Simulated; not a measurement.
CuI (F-43m): ε∞ = 6.369, static ε₀ = 8.078, effective LO energy 17.1 meV, electron mass 0.149 mₑ (band masses from PBEsol with spin-orbit coupling, rigid bands, cell and atoms relaxed with PBEsol; dielectric constants and zone-centre modes from PBE on its own relaxed cell).

**Question.** Work out the Fröhlich coupling α = (1/ε∞ − 1/ε₀) √(m Ry/ħω_LO) and what it means for transport at 300 K.

**Answer.** 1/ε∞ − 1/ε₀ = 0.0332 and √(m × 13.606 eV/ħω) = 10.9, so α = 0.362; in weak coupling the polaron mass is about m(1 + α/6). By the iterated Boltzmann equation for weak coupling, the polar-phonon-limited mobility is 800 cm²/(V·s) at 300 K (1150 at 200 K, 670 at 400 K).

Model: isotropic Fröhlich coupling of one parabolic band to one effective longitudinal optical (LO) phonon, from the dielectric constants and phonon modes at the zone centre, chosen so that α equals the sum over the polar modes. Acoustic, nonpolar, intervalley and impurity scattering are left out, and they lower the mobility further; with several valleys or bands the averaged mass is a rough stand-in. Semilocal functionals tend to overestimate ε∞, which makes α low and the mobility high.
